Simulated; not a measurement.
L1₂ (Cu3Au-type) Pt₃Co

Computed with rVV10 (plane waves, PAW).

Run with plane-wave cutoff 520 eV, 14×14×14 k mesh, Fermi–Dirac smearing 0.05 eV, spin-polarised with parallel moments, scalar-relativistic PAW data made under PBE.

Cell (relaxed at this level):

```cif
data_CoPt3
_chemical_formula_sum 'Co1 Pt3'
_space_group_name_H-M_alt 'P 1'
_space_group_IT_number 1
_cell_length_a 3.92235
_cell_length_b 3.92235
_cell_length_c 3.92235
_cell_angle_alpha 90.000
_cell_angle_beta 90.000
_cell_angle_gamma 90.000
loop_
_space_group_symop_operation_xyz
  'x, y, z'
loop_
_atom_site_label
_atom_site_type_symbol
_atom_site_fract_x
_atom_site_fract_y
_atom_site_fract_z
_atom_site_occupancy
Co1 Co 0.00000 0.00000 0.00000 1
Pt1 Pt 0.00000 0.50000 0.50000 1
Pt2 Pt 0.50000 0.00000 0.50000 1
Pt3 Pt 0.50000 0.50000 0.00000 1
```
Starting moments (μB, in the order of the record's atoms Co Pt Pt Pt): 2.0 0.0 0.0 0.0.

```
Item                                              Result
-----------------------------------------------  -------
bulk modulus B0                                  212 GPa
band gap                                            none
magnetic moment (largest site, within a sphere)  1.98 μB
pressure derivative B′ of the bulk modulus           5.3
```

Moments are spin moments.

Spin–orbit coupling is not included.

Computing time: about 8 core-minutes (a rough figure).
